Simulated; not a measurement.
Terminations of the (000-1) surface of 4H silicon carbide (C plane on top), measured from the surface 'H on every top atom'. Atoms come from or go to: C: graphite, Ga: alpha gallium, Ge: germanium, H: ½ H2(g), I: ½ I2(g), In: tetragonal indium, Si: silicon, Sn: beta tin. ΔE is the energy of forming the row's surface from that one (negative: more stable at these reservoirs); the vacuum level's shift is aligned on the shared bottom. No zero-point or thermal terms. These are constructed structures in small cells; real faces may alloy, dewet or reconstruct in larger ones, and not all known structures of the face are among them. Slabs of about 11 Å, Fermi-Dirac smearing of 0.025 eV. Bottom of the slabs: H caps. Relaxed from the named starts with such symmetry as they have, on meshes of like density; energies extrapolated to zero smearing; spin only where a row says so; no spin-orbit coupling, no U. Brackets mark spin-polarised runs, whose order is one that fits the cell. Where a second, spin-polarised start was run, the lower counts. A dash marks a value that is undefined for that row (no clear gap, or no work function of a gapped slab) or was not read reliably on its mesh.

Computed with PBE (plane waves to 420 eV, PAW).

```tsv
surface	atoms added per 1x1	ΔE per 1x1 (eV)	slab gap (eV)	shift of the vacuum level (eV)
2x2 C adatom at T4 (3 C–C bonds formed)	+0.25 C, -1 H	2.80	–	2.30
I on every top atom	-1 H, +1 I	2.60	–	1.14
(√3x√3)R30° Ga adatom at H3	+0.333 Ga, -1 H	1.55	1.08	0.58
(√3x√3)R30° C adatom at H3 (3 C–C bonds formed) [spin start, no net moment]	+0.333 C, -1 H	3.04	–	2.33
(√3x√3)R30° Ga adatom at T4	+0.333 Ga, -1 H	1.71	0.73	0.45
2x2 Si adatom at H3	-1 H, +0.25 Si	1.60	–	1.20
C trimer, 2x2	+0.75 C, -1 H	2.46	–	1.63
(√3x√3)R30° In adatom at T4	-1 H, +0.333 In	1.77	0.45	0.18
(√3x√3)R30° Si adatom at H3 [spin, 1.0 μB a cell]	-1 H, +0.333 Si	1.61	0.69	1.67
(√3x√3)R30° Si adatom at T4 [spin, 1.0 μB a cell]	-1 H, +0.333 Si	?	0.54	1.35
(√3x√3)R30° Sn adatom at H3 [spin, 1.0 μB a cell]	-1 H, +0.333 Sn	?	–	0.60
(√3x√3)R30° Ge adatom at H3 [spin, 1.0 μB a cell]	+0.333 Ge, -1 H	?	–	1.05
```

Task: What belongs in the gaps?

Result: 
- (√3x√3)R30° Si adatom at T4 [spin, 1.0 μB a cell], ΔE per 1x1 (eV): 1.65
- (√3x√3)R30° Sn adatom at H3 [spin, 1.0 μB a cell], ΔE per 1x1 (eV): 1.53
- (√3x√3)R30° Ge adatom at H3 [spin, 1.0 μB a cell], ΔE per 1x1 (eV): 1.64
